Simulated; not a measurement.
Start of a relaxation of alpha quartz (0 0 1) on diamond (1 1 1) (film strained to the substrate, faces as cut), prepared with a machine-learned potential:

```
CELL_PARAMETERS angstrom
      5.05093     0.00000    -0.07184
      2.52547     4.37424    -0.00534
      0.15309    -1.45667    25.51668
ATOMIC_POSITIONS crystal
  C  0.00858 0.42231 0.02100
  C  0.48549 0.45424 0.02481
  C  0.17161 0.61311 0.02323
  C  0.65480 0.63438 0.01982
  C  0.06900 0.30790 0.08013
  C  0.56649 0.31204 0.07945
  C  0.07829 0.78343 0.07754
  C  0.58002 0.78907 0.07799
  C  0.74016 0.96968 0.09531
  C  0.23866 0.96709 0.09551
  C  0.73916 0.47008 0.10208
  C  0.23836 0.46851 0.10330
  C  0.73274 0.98768 0.15812
  C  0.23273 0.98691 0.15826
  C  0.73247 0.48810 0.16145
  C  0.23208 0.48761 0.16188
  C  0.39633 0.66196 0.18083
  C  0.89573 0.66262 0.18070
  C  0.39858 0.15744 0.17972
  C  0.89832 0.15800 0.17968
  C  0.39076 0.67895 0.24136
  C  0.89035 0.67943 0.24116
  C  0.39248 0.17567 0.24054
  C  0.89208 0.17599 0.24062
  C  0.05644 0.34959 0.26060
  C  0.55635 0.34922 0.26100
  C  0.05557 0.85064 0.26154
  C  0.55593 0.85072 0.26131
  C  0.05072 0.36722 0.32114
  C  0.55026 0.36693 0.32178
  C  0.04978 0.86764 0.32212
  C  0.55048 0.86799 0.32161
  C  0.71408 0.03968 0.34234
  C  0.21545 0.04096 0.34161
  C  0.71614 0.54022 0.34144
  C  0.21418 0.53890 0.34203
  C  0.70796 0.05695 0.40321
  C  0.20995 0.05838 0.40205
  C  0.71087 0.55783 0.40198
  C  0.20813 0.55594 0.40293
  C  0.37446 0.72834 0.42084
  C  0.87387 0.73078 0.42458
  C  0.37370 0.23034 0.42457
  C  0.87393 0.22974 0.42138
  C  0.36819 0.74370 0.47944
  C  0.86642 0.75047 0.48744
  C  0.36788 0.24643 0.48730
  C  0.86736 0.24682 0.48073
  C  0.02657 0.41814 0.50482
  C  0.53756 0.42492 0.50265
  C  0.04007 0.92680 0.50330
  C  0.52829 0.91089 0.50521
  C  0.95189 0.36591 0.56298
  C  0.59811 0.50703 0.56175
  C  0.12117 0.01407 0.55794
  C  0.43507 0.85982 0.55953
  Si 0.28139 0.43319 0.64438
  Si 0.81767 0.46821 0.79118
  Si 0.31619 0.93251 0.71734
  O  0.55019 0.36781 0.60287
  O  0.62622 0.73025 0.74980
  O  0.38339 0.13313 0.67745
  O  0.99021 0.51307 0.60717
  O  0.04414 0.15041 0.75879
  O  0.20956 0.71795 0.68497
  Si 0.30591 0.48701 0.86523
  Si 0.32620 0.99255 0.93837
  O  0.59339 0.40747 0.82720
  O  0.61661 0.79914 0.97572
  O  0.39953 0.18495 0.89783
  O  0.00890 0.57714 0.82913
  O  0.05660 0.21583 0.97977
  O  0.22560 0.77783 0.90514
```

These are PBE (plane waves to 420 eV, PAW) values and carry that method's errors. No spin–orbit coupling; the runs are not spin-polarised. Its k-point mesh 5×5×1, Fermi–Dirac width 0.05 eV.

Held fixed: cell quantities a, b, gamma; free forces relaxed under 0.04 eV/Å.

What does it relax into, and how much energy is released?

The energy falls by 0.542 eV, and the end has space group P1.

```
CELL_PARAMETERS angstrom
      5.05038     0.00027    -0.10378
      2.52540     4.37427    -0.00923
     -0.01099    -1.38485    25.32929
ATOMIC_POSITIONS crystal
  C  0.99037 0.42400 0.02075
  C  0.47297 0.46071 0.02190
  C  0.15166 0.61543 0.02039
  C  0.63686 0.64795 0.02007
  C  0.05428 0.30757 0.07881
  C  0.55420 0.30687 0.07682
  C  0.06231 0.79552 0.07544
  C  0.56588 0.79332 0.07677
  C  0.72758 0.97096 0.09413
  C  0.22673 0.96930 0.09435
  C  0.72563 0.47133 0.10085
  C  0.22507 0.46910 0.10131
  C  0.72532 0.98553 0.15783
  C  0.22460 0.98406 0.15793
  C  0.72295 0.48519 0.16025
  C  0.22393 0.48523 0.16043
  C  0.38921 0.65827 0.17994
  C  0.88932 0.65861 0.17970
  C  0.39175 0.15493 0.17895
  C  0.89129 0.15554 0.17907
  C  0.38815 0.67405 0.24080
  C  0.88805 0.67415 0.24060
  C  0.38996 0.17111 0.24025
  C  0.88964 0.17144 0.24038
  C  0.05544 0.34437 0.26050
  C  0.55521 0.34430 0.26074
  C  0.05478 0.84494 0.26115
  C  0.55511 0.84490 0.26100
  C  0.05399 0.36028 0.32155
  C  0.55357 0.36029 0.32205
  C  0.05331 0.86064 0.32221
  C  0.55384 0.86069 0.32181
  C  0.71903 0.03216 0.34249
  C  0.22054 0.03306 0.34206
  C  0.72091 0.53269 0.34204
  C  0.21899 0.53176 0.34239
  C  0.71741 0.04825 0.40374
  C  0.21950 0.04847 0.40286
  C  0.71963 0.54856 0.40300
  C  0.21719 0.54772 0.40375
  C  0.38492 0.71951 0.42228
  C  0.88354 0.72248 0.42488
  C  0.38421 0.22039 0.42487
  C  0.88589 0.21868 0.42255
  C  0.38381 0.73385 0.48143
  C  0.88133 0.74176 0.48860
  C  0.38213 0.23926 0.48841
  C  0.88325 0.23695 0.48193
  C  0.04302 0.41109 0.50599
  C  0.55460 0.41274 0.50395
  C  0.05470 0.91289 0.50595
  C  0.54660 0.91036 0.50729
  C  0.97199 0.36481 0.56272
  C  0.61850 0.49409 0.56199
  C  0.13599 0.01286 0.56090
  C  0.45733 0.84704 0.56230
  Si 0.29400 0.45332 0.64510
  Si 0.80633 0.46605 0.79129
  Si 0.32152 0.95222 0.71832
  O  0.57677 0.35638 0.60485
  O  0.64064 0.72134 0.74708
  O  0.38919 0.17554 0.68411
  O  0.00748 0.51968 0.60688
  O  0.05834 0.14501 0.76265
  O  0.20318 0.76265 0.68064
  Si 0.28921 0.50650 0.86434
  Si 0.31450 0.01711 0.93765
  O  0.55500 0.41275 0.82049
  O  0.60108 0.81661 0.97592
  O  0.40526 0.21769 0.90204
  O  0.97162 0.58093 0.83497
  O  0.03180 0.22332 0.97789
  O  0.21987 0.81461 0.89868
```
